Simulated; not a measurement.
Zr on the Si site in beta Si3N4: one set of geometries, relaxed with PBE, evaluated (PAW, plane waves to 420 eV, 500 eV under r2SCAN) with PBE, r2SCAN.

Set-up: 84-site cell; 2×2×2 shifted k-points; start: the Si(1) site; charged states image-corrected; energies good to tenths of an eV; flagged in the runs: a doubtful potential alignment, a host whose relaxation on this sampling wasn't shown to rest, a strain field that reaches the edge of the cell.

```tsv
quantity	PBE	r2SCAN
host gap (eV)	4.25	[?]
ε(0/−1) above the VBM (eV)	3.63	[?]
neutral formation energy against silicon, hcp Zr (eV)	0.97	[?]
largest moment on one atom at charge −1 (μB)	0.19	[?]
```

**Question.** Given the lower rungs, what does r2SCAN give?

**Answer.** 
- host gap (eV), r2SCAN: 4.90
- ε(0/−1) above the VBM (eV), r2SCAN: 3.96
- neutral formation energy against silicon, hcp Zr (eV), r2SCAN: 0.64
- largest moment on one atom at charge −1 (μB), r2SCAN: 0.20

The program is a first-principles code.
